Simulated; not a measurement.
Cl on the 1x1 (0001) surface of V2AlC (cut with top plane Al), one in a 1x1 cell, energies for each (7.3 Å²). Energies are against ½ Cl2(g), without zero-point or thermal terms; each row is named by its start.

Calculation: PBE (plane waves to 420 eV, PAW).

Which site binds most strongly?
(A) hollow Al-Al-Al over V at depth 2.2 Å
(B) hollow Al-Al-Al over C at depth 3.3 Å
(C) top Al

B, hollow Al-Al-Al over C at depth 3.3 Å. Adsorption energies: hollow Al-Al-Al over C at depth 3.3 Å -1.66 eV; top Al -1.30 eV; hollow Al-Al-Al over V at depth 2.2 Å -1.28 eV.
